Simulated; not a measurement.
## Convergence study of the plane-wave cutoff for Ge (R-3m, 2 atoms in the cell)

```xyz
2
Lattice="0.0000 2.8431 2.8431 2.8431 0.0000 2.8431 2.8431 2.8431 0.0000" Properties=species:S:1:pos:R:3 pbc="T T T"
Ge     0.0289     0.0289     0.0289
Ge     1.4216     1.4216     1.4216
```

Method: PBE (plane waves, PAW).

Base settings: basis.ecutwfc = 420 eV; kpoints.mp_grid.grid = 8 8 8; hamiltonian.xc = pbe; hamiltonian.pseudopotentials = {kind: paw} (the program's default PAW files); scf.occupations.method = fermi_dirac; scf.occupations.width = 0.01 eV.

The second cell is the first with its lattice scaled by 0.98.

The mesh stays at the base's, so the ladder's end is converged at best in this setting alone.

The first pressure column holds the program's estimate of the finite-basis (Pulay) stress, which hides part of the cutoff error; the other is without it.

Only quantities that move along the ladder and can be compared are tabulated.

The count of work is k-points × plane waves × bands × iterations; it is no time. 

The starting cell has typed, rounded lattice constants, without a prior relaxation at this level. Its lattice was rescaled by up to half a per cent. One atom was moved a little off its site on purpose.

Steps (basis.ecutwfc): 145 eV; 170 eV; 190 eV; 210 eV; 230 eV; 250 eV; 295 eV; 335 eV; 380 eV; 420 eV; 460 eV; 505 eV; 565 eV; 630 eV; 735 eV; 840 eV; 1010 eV.

Question: What is the coarsest basis.ecutwfc that holds the forces within 0.01 eV/Å of the last step, with all finer ones?

Answer: 295 eV, at 0.16 of the last step's count of work; the step before is off by 0.042 eV/Å.

Question: What is the coarsest basis.ecutwfc that holds the pressure without the Pulay estimate within 0.2 GPa of the last step, with all finer ones?

Answer: 380 eV, at 0.22 of the last step's count of work; the step before is off by 1.9 GPa.

Question: What is the coarsest basis.ecutwfc that holds the energy of the compressed cell less the first within 1 meV/atom of the last step, with all finer ones?

Answer: 335 eV, at 0.19 of the last step's count of work; the step before is off by 3.8 meV/atom.

```csv
basis.ecutwfc,free energy less the last step's (meV/atom),energy of the compressed cell less the first (meV/atom),pressure (GPa),pressure without the Pulay estimate (GPa),largest difference of a force vector from the last step's (eV/Å),count of work / last
145 eV,56513.02,-111.72,-0.85,-1291.81,2.161,0.058
170 eV,24263.79,-133.83,5.83,-644.73,0.177,0.089
190 eV,12202.28,-88.84,-2.85,-373.99,0.249,0.098
210 eV,6036.66,-101.95,2.04,-213.69,0.157,0.11
230 eV,2800.46,73.84,4.34,-114.23,0.045,0.10
250 eV,1233.15,38.43,3.46,-57.04,0.042,0.12
295 eV,171.82,37.92,2.59,-8.53,0.005,0.16
335 eV,23.42,41.28,2.72,0.78,0.002,0.19
380 eV,2.48,41.83,2.68,2.54,0.000,0.22
420 eV,1.29,41.66,2.67,2.64,0.000,0.26
460 eV,0.74,41.68,2.67,2.64,0.000,0.29
505 eV,0.29,41.69,2.67,2.66,0.000,0.37
565 eV,0.12,41.70,2.67,2.67,0.000,0.42
630 eV,0.10,41.70,2.67,2.67,0.000,0.48
735 eV,0.09,41.70,2.67,2.67,0.000,0.62
840 eV,0.05,41.70,2.67,2.67,0.000,0.78
1010 eV,0.00,41.70,2.67,2.67,0.000,1.0
```

The energy difference between the two cells stays within 1 meV/atom of the last step's from 335 eV on, the total only from 460 eV on: much of the error is common to both cells and cancels.

At the lowest cutoff the pressure without the Pulay estimate lies 1290 GPa under the last step's, the usual sign of Pulay stress in an incomplete plane-wave basis.

Keys are those of the program.
